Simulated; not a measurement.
This concerns the energy of the free Zn(0001) sheet (cell A) over Zn (hcp, P6₃/mmc). Reaction: 2 Zn (hcp) → cell A. A negative value means that the right-hand side lies lower. The value is per atom of the right-hand side.

Cell A: a sheet of composition Zn2 laid out as a (0001) plane of Zn (hcp, P6₃/mmc), 2 atoms, hexagonal cell of 2.64 Å (6.1 Å²), symmetry P-3m1, 2.5 Å thick under 16 Å of vacuum, in-plane vectors held at the crystal's; planes from bottom to top: Zn × 2; all atoms within 0.5 Å of the crystal's sites, so no reconstruction; a model cell; spin state with PBE: run without spin, k-point mesh 20×20×1.
```yaml
crystal:
  lattice:
    - [2.64389, 0.00000, 0.00000]
    - [1.32195, 2.28968, 0.00000]
    - [0.00000, 0.00000, 18.51127]
  atoms:
    - { symbol: Zn, position: [0.66667, 0.66667, 0.43147] }
    - { symbol: Zn, position: [0.00000, 0.00000, 0.56853] }
```

Reference: Zn (hcp, P6₃/mmc), 2 atoms in the cell, a perfect crystal on lattice vectors that match the other cells', k-point mesh 20×20×9 on the run's own vectors.

All numbers come from an electronic-structure code, plane waves with PAW, its PAW set soft_1, cutoff 420 eV, 500 eV for r2SCAN. The structures are at rest with PBE, within the held lattices; other levels are single points on them. Neutral cells; Fermi-Dirac smearing of at most 0.10 eV in the solids, energies taken to zero width. The lattices are those relaxed with PBE or held as stated, so at other levels the solids can be strained, which adds to the spread. A dispersion term (D3(BJ), or D4 for r2SCAN) was computed beside these levels and is taken off wherever the name lacks it. Nuclei at rest; no vibrational terms. Cell A has symmetry P-3m1 and got no random move, so less symmetric positions, which may lie lower, weren't tried.

Task: What is the computed value (r2SCAN)?

Result: 175 meV/atom, for 2 Zn (hcp) → cell A.

Task: How does the value move with the functional?

Result: 
```csv
Functional,value (meV/atom),less r2SCAN
PBE,133,-42
```

The levels span 42 meV/atom, from PBE (133) to r2SCAN (175).
